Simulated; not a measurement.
The starting structures come from a database of crystals and need not be the phases stable at ambient conditions.

 Where the default PAW files enter, the runs use the earlier of the program's two default sets.

## Evanescent states of NaH (Fm-3m, rock salt, not sure to be the ambient phase, 2 atoms a cell, 13.1 Å³ an atom) along the normal of (110)

All values below come from r2SCAN (plane waves, PAW).

The gap is the functional's own. No spin-orbit coupling. Mid-gap values are interpolated on the energy grid.

Energies count from the valence-band top; κ is the least over a 10×6 mesh across the current.

```
E (eV)  κ (1/Å)  where
------  -------  -----
0.10      0.171  off Γ
0.32      0.285  off Γ
0.53      0.350  off Γ
0.73      0.367  off Γ
0.94      0.373  off Γ
1.16      0.377  off Γ
1.36      0.378  off Γ
1.57      0.377  off Γ
1.78      0.373  off Γ
2.00      0.368  off Γ
2.21      0.361  off Γ
2.42      0.352  off Γ
2.62      0.341  off Γ
2.83      0.327  off Γ
3.04      0.311  off Γ
3.25      0.293  off Γ
3.46      0.271  off Γ
3.67      0.246  off Γ
3.88      0.215  off Γ
4.09      0.177  off Γ
4.30      0.124  off Γ
```

Question: How thick must the barrier be to attenuate the transmission by 10^6 when the electrodes' Fermi level lies at 1.36 eV, and what attenuation does that film give at 3.04 eV?

Answer: d = 6 ln 10 / (2 × 0.378) = 18.3 Å. At 3.04 eV it gives 6 × 0.311/0.378 = 4.9 decades.
